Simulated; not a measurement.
Base system: a 12-atom supercell of Ni in the fcc (Cu type) structure (space group Fm-3m, No. 225; a = 3.478 Å; ferromagnetic) at its relaxed geometry.

Computed with r2SCAN (plane waves to 500 eV, PAW, without spin-orbit coupling).

Base values:

| Item | Value |
|---|---|
| Mean distance from the defect site to its nearest host atoms | 246 pm |
| Pressure | 0.2 GPa |

Now apply this change: one Ni atom is replaced by Pb, atoms relaxed at fixed cell, starting from a slightly rattled geometry.

Tabulated Pauling electronegativity and covalent radius: Ni 1.91, 1.24 Å; Pb 2.33, 1.46 Å.

**Question.** What does the calculation give for the mean distance from the defect site to its nearest host atoms, pressure and largest displacement of a host atom from its site in the perfect cell after the change?

**Answer.** The mean distance from the defect site to its nearest host atoms grows by 6 pm, from 246 pm to 252 pm; the pressure rises by 21.7 GPa to 21.9 GPa; the largest displacement of a host atom from its site in the perfect cell amounts to 0.09 Å.

The magnetic state is the one reached from the starting moments; the real material's order can differ, and small cells can't hold many antiferromagnetic ones. The cell is small, so the values are those of an ordered compound at a high defect concentration; dilute-limit values will differ. The defect cell is spin-polarised and ends with 6.2 μB, a fractional moment that hangs on the mesh and smearing.

The program is an electronic-structure code.
